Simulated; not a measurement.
Candidates (primitive cells; geometry: cell and atoms relaxed with PBE):
A. monolayer HfS2, a = b = 3.652 Å, c = 18.938 Å, α = β = 90.00°, γ = 120.00°
B. monolayer ZrSe$_{2}$, a = b = 3.799 Å, c = 19.100 Å, α = β = 90.00°, γ = 120.00°
C. monolayer PtS$_{2}$, a = b = 3.5753 Å, c = 18.7926 Å, α = β = 90.00°, γ = 120.00°
D. monolayer SnO, a = 3.849 Å, b = 3.849 Å, c = 18.225 Å, α = 90.00°, β = 90.00°, γ = 90.00°

Order them by band gap (lowest first) at the level PBE, rigid bands.

B (0.50 eV), A (1.31 eV), C (1.76 eV), D (3.03 eV)

Spin-orbit coupling is left out.

All four are model free-standing layers, not matched to measured ones here.
